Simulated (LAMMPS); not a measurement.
Impacts with the tilt varied (azimuth 22°, or 0° at normal incidence); first case: 19 independent impacts of a 500 eV C atom on a fresh (001) slab of C (diamond structure) at 300 K, 7° from the normal (azimuth 22°), each followed for 5.9 ps in a slab 49 Å deep.

Model: classical MD, pair style tersoff/zbl, file SiC.tersoff.zbl, run in LAMMPS.

```csv
tilt (°),sputter yield,vacant sites below 4 Å,mean depth of stopped ions,reflected
7,0.2 ± 0.1 atoms/ion,1.6 ± 0.2,7.5 ± 0.6 Å,0 of 19
45,0.2 ± 0.1 atoms/ion,1.7 ± 0.2,14 ± 1 Å,0 of 18
65,2.5 ± 0.4 atoms/ion,0.7 ± 0.2,6.4 ± 0.7 Å,3 of 15
```

Caution: no electronic stopping, which lengthens ranges.

Caution: depths under zero lie above the old surface, the extra atoms can include the ion, and sites are counted after a short relaxation.

Caution: the (001) face starts bulk-cut, without dimer rows.

Uncertainties are statistical and leave out the potential's own error.
